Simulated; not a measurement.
Band offset of BAs/BeS (110) on BAs by the potential line-up, from a (110) superlattice of 7 layers of BAs and 7 of BeS (both in the zinc blende type), in-plane lattice that of BAs; the cell holds B7As7Be7S7. Offsets are the edge of BeS less that of BAs.

Levels used, each named beside its values: PBE (plane waves to 420 eV, PAW); r2SCAN (plane waves to 500 eV, PAW); HSE06 (plane waves to 420 eV, PAW). Geometries and values that name no level are of the first. No spin–orbit coupling; PBE gaps are too small against experiment. Its k-point mesh 7×5×1, Fermi–Dirac width 0.01 eV. HSE06 ran on meshes of its own (5×4×1, 6×4×6); its edges and gaps are taken over the mesh and over extra points off it, mostly where PBE has its edges.

```tsv
quantity (eV)	BAs	BeS
valence edge over the bulk's mean potential (HSE06)	3.706	2.296
conduction edge over the same (HSE06)	5.547	6.219
```

In the superlattice the mean electrostatic potential energy in BeS lies -1.001 eV against that in BAs (PBE).

Task: Work out the offsets and the type of alignment.

Result: Valence: 2.296 − (3.706) + (-1.001) = -2.41 eV. Conduction: 6.219 − (5.547) + (-1.001) = -0.33 eV. The junction is type II (staggered).
